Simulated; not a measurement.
# A computed series for TiAl: point defects

The reference is a 16-atom supercell of TiAl (space group P4/mmm, No. 123; a = 2.813 Å, c = 4.059 Å) at its relaxed geometry.

One neutral defect a cell, atoms relaxed at fixed cell.

Method: r2SCAN (plane waves to 500 eV, PAW, no spin-orbit coupling), earlier PAW set.

| change | largest displacement of a host atom from its site in the perfect cell | pressure |
|---|---|---|
| perfect supercell | – | 0.0 GPa |
| Si on a Al site, symmetric start | 0.07 Å | -2.0 GPa |
| Tl on a Al site (arrangement A) | 0.09 Å | 3.0 GPa |
| Tl on a Al site (arrangement B) | 0.10 Å | 3.0 GPa |

The cell is small, so the values are those of an ordered compound at a high defect concentration; dilute-limit values will differ. Defects with a symmetric start kept the site's symmetry and may sit on a saddle; the others started slightly shaken. The final runs are not spin-polarised.

The program is a first-principles code.
